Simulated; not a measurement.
Consider AlAs in the zinc blende structure (space group F-43m, No. 216; a = 5.675 Å).

Levels (PAW): PBEsol (420 eV, spin-orbit coupling left out); r2SCAN (500 eV, no spin-orbit coupling).

Its gap is 1.34 eV with PBEsol and 1.81 eV with r2SCAN.

One thing is altered: full substitution As → P, then cell and atoms are relaxed.

With PBEsol the gap becomes 1.45 eV.

Problem. If the r2SCAN correction stayed the same, what would the r2SCAN gap be, and what does the r2SCAN run give?

Solution. A rigid correction of +0.47 eV gives 1.92 eV. The r2SCAN run gives 1.92 eV, so the two effects roughly add.

Single points use the geometry relaxed with PBEsol. Stability against distortions was not tested.
